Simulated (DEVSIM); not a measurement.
Device: TiN/HfO2/p-Si capacitor, at 300 K.

```tsv
layer (left to right)	material	thickness (nm)	Na (cm⁻³)
1	HfO2	15.0	-
2	Si	4300	1.8e16
```

Metal gate on the left, work function 4.7 eV. Fixed charge at the semiconductor interface 0 cm⁻² (in units of +e); no interface traps.

Constants are typed, rounded textbook-type inputs, not results; the design itself was drawn at random and stands for no fabricated device. Values at 300 K.

```tsv
parameter	HfO2	Si
gap (eV)	5.7	1.124
affinity (eV)	2.5	4.05
permittivity	22	11.7
Nc (cm⁻³)	-	2.86e19
Nv (cm⁻³)	-	3.1e19
```

DEVSIM, 1D Poisson equation in equilibrium, Boltzmann statistics, complete ionisation; no quantum confinement or tunnelling. Metal contacts follow the ideal Schottky-Mott rule: no Fermi-level pinning, no interface dipoles.

The substrate doping was swept, all else fixed.

| substrate doping (cm^-3) | flat-band voltage (V) | minimum of the low-frequency capacitance (μF/cm²) | threshold voltage (band bending 2φF) (V) |
|---|---|---|---|
| 9e14 | -0.20 | 0.0129 | 0.39 |
| 1.8e15 | -0.22 | 0.0176 | 0.41 |
| 3.6e15 | -0.24 | 0.0242 | 0.44 |
| 9e15 | -0.26 | 0.0361 | 0.48 |
| 1.8e16 | -0.28 | ___ | ___ |
| 3.6e16 | -0.30 | 0.0667 | 0.55 |

Task: Some entries are withheld; supply them.

Result: 
- 1.8e16, minimum of the low-frequency capacitance (μF/cm²): 0.0484
- 1.8e16, threshold voltage (band bending 2φF) (V): 0.51
